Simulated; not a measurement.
Start from TiC in the rock salt structure (space group Fm-3m, No. 225; relaxed with 0.1 eV smearing).

```yaml
crystal:
  lattice:
    - [0.00000, 2.16652, 2.16652]
    - [2.16652, 0.00000, 2.16652]
    - [2.16652, 2.16652, 0.00000]
  atoms:
    - { symbol: C, position: [0.00000, 0.00000, 0.00000] }
    - { symbol: Ti, position: [0.50000, 0.50000, 0.50000] }
```

Cartesian axes are those of the cell as printed.

The values are results of PBE (PAW; 420 eV plane waves; no spin-orbit coupling), not measurements.

Strains are applied to the cell and any free atomic positions relax; under biaxial strain the out-of-plane vector relaxes too; under stress the whole cell relaxes.

One change was made to it. Results:

| quantity | base | after |
|---|---|---|
| energy relative to the base (free energy F) | 0 meV/atom | 0.0 meV/atom |
| shortest interatomic distance | 2.167 Å | 2.164 Å |
| band gap | zero | zero |

Problem. Which of these changes matches the shifts?
(A) uniaxial strain ε_xx = +3.52 %
(B) uniaxial stress, 0.5 GPa compression along x
(C) biaxial strain +4.98 %, plane normal [001], relaxed out of plane
(D) uniaxial strain ε_yy = −5.97 %
(E) uniaxial strain ε_xx = −0.93 %

Solution. B, uniaxial stress, 0.5 GPa compression along x. For comparison, the energy relative to the base in the other runs: uniaxial strain ε_xx = −0.93 % gives +1.5 meV/atom; biaxial strain +4.98 %, plane normal [001], relaxed out of plane gives +76 meV/atom; uniaxial strain ε_xx = +3.52 % gives +18 meV/atom; uniaxial strain ε_yy = −5.97 % gives +72 meV/atom.

Stability under load was not tested beyond the relaxation. The final runs are not spin-polarised.
